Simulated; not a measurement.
# What uniaxial strain ε_xx = −0.49 % does to NbN

Consider NbN in the rock salt structure (space group Fm-3m, No. 225; a = 4.4122 Å; relaxed with 0.1 eV smearing). Axes: x, y, z lie along the cube axes.

Perturbation: the cell is compressed by 0.49 % along x with no lateral relaxation; the atoms relax in the strained cell.

Calculations: plane-wave PAW DFT at the r2SCAN level (unnamed code 500 eV), no spin-orbit coupling, earlier PAW set. k-mesh 23×23×23 (Γ-centred); smearing 0.1 eV (Fermi–Dirac).

* **Volume per atom**: 10.68 Å³ (base 10.74 Å³)
* **Space group**: I4/mmm (No. 139) (base Fm-3m (No. 225))
* **Shortest interatomic distance**: 219.5 pm (base 220.6 pm)
* **Energy relative to the base (free energy F)**: +0.6 meV/atom
* **Pressure (mean of the normal stresses, compression positive)**: 1.6 GPa (base 0.0 GPa)
* **Band gap**: zero (base zero)
* **Stress (xx, yy, zz, yz, xz, xy; compression positive)**: (3.5, 0.7, 0.7, 0.0, 0.0, 0.0) GPa

Final structure:

```
NbN
1.0
    0.00000     2.20610     2.20610
    2.19529     0.00000     2.20610
    2.19529     2.20610     0.00000
N Nb
1 1
Direct
  0.00000   0.00000   0.00000
  0.50000   0.50000   0.50000
```

Whether these cells are dynamically stable was not tested. All final runs are without spin polarisation.
